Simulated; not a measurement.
Base system: Rh in the fcc (Cu type) structure (space group Fm-3m, No. 225; a = 3.8320 Å; relaxed with 0.1 eV smearing). Axes: x, y, z lie along the cube axes.

(Cell as relaxed with PBE.)

Levels (PAW): PBE (420 eV, without spin-orbit coupling); r2SCAN (500 eV, scalar-relativistic without spin-orbit coupling).

Each level relaxes its own structure.

```csv
base,PBE,r2SCAN
volume per atom,14.07 Å³,13.73 Å³
lattice parameter a,3.832 Å,3.802 Å
band gap,zero,zero
```

Modification: biaxial strain +2.53 %, plane normal [001], relaxed out of plane (Cartesian); in-plane vectors clamped, the third vector and the atoms free.

| quantity | PBE | r2SCAN |
|---|---|---|
| energy relative to the base (free energy F) | +22 meV/atom | (withheld) |
| out-of-plane strain | -2.22 % | (withheld) |
| pressure (mean of the normal stresses, compression positive) | -6.2 GPa | (withheld) |

### Question
What does r2SCAN give?

### Answer

- energy relative to the base (free energy F), r2SCAN: +23 meV/atom
- out-of-plane strain, r2SCAN: -2.25 %
- pressure (mean of the normal stresses, compression positive), r2SCAN: -6.8 GPa

PBE's energy relative to the base lies 1.3 meV/atom below r2SCAN's; PBE's out-of-plane strain lies 0.03 % above r2SCAN's; PBE's pressure lies 0.55 GPa above r2SCAN's. Neither level is exact; r2SCAN is the comparison here, not a measurement.

Stability against distortions was not tested. All final runs are without spin polarisation. Rh lies near a magnetic instability that expansion can trigger; it was not tested.
